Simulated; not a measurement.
AlB2-type AlB2, treated with PBE (PAW).

Run with plane-wave cutoff 520 eV, 24×24×20 k mesh (along the axes of the cell as run), Fermi–Dirac smearing of the program's default width, scalar-relativistic PAW data made under PBE.

Computed at the level's own relaxed cell.

Hill averages of the elastic tensor: K = 183.8 GPa, G = 114.1 GPa. Volume 8.589 Å³/atom, mean atomic mass 16.201 u.

Problem. Work out the density, the sound velocities of a polycrystal and the elastic Debye temperature, and Pugh's ratio at this level.

Solution. ρ = 1.66054 × 16.201/8.589 = 3.132 g/cm³. v_l = √[(K + 4G/3)/ρ] = 10.357 km/s and v_t = √(G/ρ) = 6.036 km/s. The mean follows from 3/v_m³ = 1/v_l³ + 2/v_t³: v_m = 6.696 km/s. Θ_D = (ħ/k_B) v_m (6π²/V)^(1/3) = 76.38 K Å s/km × 6.696 × 1.9033 Å⁻¹ = 973 K, counting all atoms of the cell. K/G = 1.61, to be set beside Pugh's rough bound of 1.75 between brittle and ductile metals.

The program is an electronic-structure code.
